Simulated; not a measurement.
# NH2 on the 1x1 (111) surface of fcc Ag, one in a 2x2 cell, started at the site 'bridge Ag-Ag (span 2.9 Å)'

The numbers are results of r2SCAN, at the PBE geometry and the start's symmetry (plane waves to 500 eV, PAW), not measurements.

Set-up: 19 atoms, 7.1 Å thick at the start under the adsorbate (thin: gaps and levels are the slab's own); mesh 6x6x1; 0.1 eV smearing; dipole correction on; single point; on the structure that PBE left under its start's symmetry; spin-polarised, no spin-orbit, no U, no dispersion correction. The starting moment vanished. The program's check for a lower electronic state was not made. At the end it is bonded to 2 Ag. In PBE it is, or lies within 0.03 eV of, the lowest of the starts that converged; the order may differ at this level.

* **adsorption energy against NH3(g) − ½ H2(g) at the same level**: 17.3 kcal/mol
* **work function of the top face**: 3.88 eV
* **change of the work function**: -0.52 eV
* **change of the step from the bottom to the top vacuum level, against the clean slab**: -0.54 eV
* **height of the binding atom over the mean of the host atoms within 0.3 Å of the top one**: 176.7 pm
* **magnetic moment of the cell**: 0.00 μB
* **nearest host atoms of the binding atom**: Ag at 2.23 Å, Ag at 2.23 Å, Ag at 3.16 Å
* **cost**: very roughly 23 core-minutes

A negative adsorption energy means that the adsorbate is more stable on the surface than in its reference.
